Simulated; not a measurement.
Base system: BaTiO$_{3}$ (space group R3m, No. 160; a = 5.6353 Å, c = 6.9259 Å (hexagonal axes)).

Now apply this change: cell and atoms relaxed at a pressure of 1.5 GPa.

Levels (PAW, earlier PAW set): PBEsol (420 eV, no SOC); HSE06 (420 eV, spin-orbit coupling left out); PBEsol+SOC (420 eV, noncollinear with spin-orbit coupling).

One geometry, relaxed with PBEsol, under each level:

| level | band gap | lowest conduction level above the VBM at special points | electron mass | hole mass | pressure |
|---|---|---|---|---|---|
| PBEsol | 2.24 eV | Γ 2.24 eV; L 2.40 eV; S₂ 3.90 eV | – | 2.2 mₑ along k, 1.2 mₑ across (at T) | 15.0 kbar |
| HSE06 | 3.73 eV | Γ 3.73 eV; L 3.91 eV; S₂ 5.54 eV | – | – | – |
| PBEsol+SOC | 2.23 eV | Γ 2.23 eV; L 2.40 eV; S₂ 3.89 eV; S₀ 3.89 eV | 0.73 mₑ along c, 0.99 mₑ across (at Γ) | 1.9 mₑ along k, 1.2 mₑ across (at H₀) | 15.0 kbar |

Single points use the geometry relaxed with PBEsol. The hybrid gap comes from the SCF mesh plus the semilocal run's edge points and a few special points and is an upper bound. The spin-orbit shifts are approximate. Load acts through the strain it causes; cell and atoms are relaxed under it. Effective masses come from finite differences of ±0.01 Å⁻¹. Along k means along the line from Γ to the band edge. H₀ lies almost at a point equivalent to T, but the line from Γ to it runs in another direction, so the difference between the two hole masses along k is not a measure of spin-orbit coupling. No phonon test of stability was made. The runs without spin-orbit coupling are not spin-polarised. This is not the structure that BaTiO3 has at room temperature and ambient pressure.
